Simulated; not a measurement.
O vacancy + Gd on the Hf site + Gd on the Hf site (V_O+Gd_Hf+Gd_Hf) in monoclinic HfO2: one set of geometries, relaxed with PBE, evaluated (PAW, plane waves to 420 eV, 500 eV under r2SCAN) with PBE, r2SCAN.

Details: 96-site cell; 2×2×2 shifted k-points; start: the O(1,3-fold) site; Hf 2.05 Å away; Hf 2.15 Å away; charged states image-corrected; total moment 14 μB at charge 0 with both functionals, but at charge −1 13 μB with PBE (the added electron's spin against the Gd moments) and 15 μB with r2SCAN (along them), so the rows that involve charge −1 compare different spin states, and either may not be the lowest; no spin–orbit coupling; no Hubbard U; finite-size errors of tenths of an eV; relaxed from one start, so a lower configuration may exist; flagged in the runs: a host whose relaxation on this sampling wasn't shown to rest, a strain field that reaches the edge of the cell.

```
quantity                                                                                    PBE  r2SCAN
-----------------------------------------------------------------------------------------  ----  ------
host gap (eV)                                                                              4.04       …
ε(0/−1) above the VBM (eV)                                                                 2.98       …
neutral formation energy against hcp Gd, ferromagnetic, hcp Hf, O2 molecule in a box (eV)  5.54       …
largest moment on one atom at charge 0 (μB)                                                6.73       …
largest moment on one atom at charge −1 (μB)                                               6.68       …
```

### Question
Given the lower rungs, what does r2SCAN give?

### Answer

- host gap (eV), r2SCAN: 4.54
- ε(0/−1) above the VBM (eV), r2SCAN: 3.16
- neutral formation energy against hcp Gd, ferromagnetic, hcp Hf, O2 molecule in a box (eV), r2SCAN: 6.14
- largest moment on one atom at charge 0 (μB), r2SCAN: 6.80
- largest moment on one atom at charge −1 (μB), r2SCAN: 6.84

The program is a first-principles code.
